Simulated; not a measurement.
A calculation on BeF2 (P3₁21, No. 152) returned lattice constant a 4.809 Å, lattice parameter c 5.264 Å.

Task: Which level of theory produced these numbers?
(A) PBEsol
(B) PBE-D3(BJ)
(C) Hartree–Fock
(D) PBE-D4

Result: C, Hartree–Fock

The others give: PBE-D4 4.749 Å, 5.205 Å; PBEsol 4.758 Å, 5.205 Å; PBE-D3(BJ) 4.734 Å, 5.190 Å.

Unless a cell is named, each level is at its own relaxed cell (Hartree–Fock 11.72, PBE-D3(BJ) 11.19, PBE-D4 11.30, PBEsol 11.34 Å³/atom).

The program's density-functional and Hartree–Fock values are scalar-relativistic unless marked +SOC, with PAW data made under PBE.
